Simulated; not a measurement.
MoS2 on SiC-ML (MoS2 trigonal-prismatic (1H); facing S atop C, held by symmetry; SiC-ML a predicted or substrate-bound sheet, here free; layers strained to one cell), space group P3m1.

```
CELL_PARAMETERS angstrom
      3.09123     0.00000     0.00000
     -1.54562     2.67709     0.00000
      0.00000     0.00000    24.47000
ATOMIC_POSITIONS crystal
  Si 0.33333 0.66667 0.36252
  C  0.66667 0.33333 0.36213
  S  0.66667 0.33333 0.50717
  Mo 0.33333 0.66667 0.57209
  S  0.66667 0.33333 0.63704
```

Calculation: PBE+D3(BJ) (plane waves to 420 eV, PAW). Spin–orbit coupling is left out; the runs are not spin-polarised; PBE gaps are too small against experiment. Its k-point mesh 12×12×1, Fermi–Dirac width 0.01 eV. A dipole correction is on.

**Question.** List the levels next to the gap at Γ of this cell's own (folded) zone, from the top of the valence band (the table ends after a fixed count of bands, which can cut a degenerate set).

**Answer.** 
| band | E − E_v (eV) |
|---|---|
| v4 | -1.819 |
| v3 | -1.348 |
| v2 | -1.348 |
| v1 | -0.819 |
| c1 | 2.464 |
| c2 | 2.464 |
| c3 | 2.645 |
| c4 | 2.645 |
